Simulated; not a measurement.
(Si)7/(GaP)7 zinc blende (110) superlattice on Si -3.0%, space group Pmm2.

The geometry comes from a PBE relaxation.

```
CELL_PARAMETERS angstrom
      3.75297     0.00000     0.00000
      0.00000     5.30333     0.00000
      0.00000     0.00000    27.69183
ATOMIC_POSITIONS crystal
  Si 0.00000 0.98401 0.99989
  Si 0.50000 0.23944 0.99999
  Si 0.50000 0.47431 0.07154
  Si 0.00000 0.73116 0.07018
  Si 0.00000 0.97470 0.14160
  Si 0.50000 0.23171 0.14227
  Si 0.50000 0.47462 0.21299
  Si 0.00000 0.73163 0.21299
  Si 0.00000 0.97470 0.28438
  Si 0.50000 0.23171 0.28371
  Si 0.50000 0.47431 0.35444
  Si 0.00000 0.73116 0.35580
  Si 0.00000 0.98401 0.42609
  Si 0.50000 0.23944 0.42598
  Ga 0.50000 0.50382 0.49618
  P  0.00000 0.76877 0.49736
  Ga 0.00000 0.01919 0.56888
  P  0.50000 0.27803 0.56965
  Ga 0.50000 0.51760 0.64136
  P  0.00000 0.77696 0.64086
  Ga 0.00000 0.01759 0.71299
  P  0.50000 0.27679 0.71299
  Ga 0.50000 0.51760 0.78462
  P  0.00000 0.77696 0.78512
  Ga 0.00000 0.01919 0.85710
  P  0.50000 0.27803 0.85633
  Ga 0.50000 0.50382 0.92979
  P  0.00000 0.76877 0.92862
```

Method: PBE with spin-orbit coupling (plane waves to 420 eV, PAW). PBE gaps are too small against experiment. Its k-point mesh 6×5×1, Fermi–Dirac width 0.01 eV.

Problem. List the levels next to the gap at Γ of this cell's own (folded) zone, from the top of the valence band (the table ends after a fixed count of bands, which can cut a degenerate set).

Solution. 
```
band  E − E_v (eV)
----  ------------
v8          -0.299
v7          -0.299
v6          -0.138
v5          -0.138
v4          -0.132
v3          -0.132
v2           0.000
v1           0.000
c1           0.257
c2           0.257
c3           0.834
c4           0.834
c5           1.078
c6           1.078
c7           1.428
c8           1.428
```
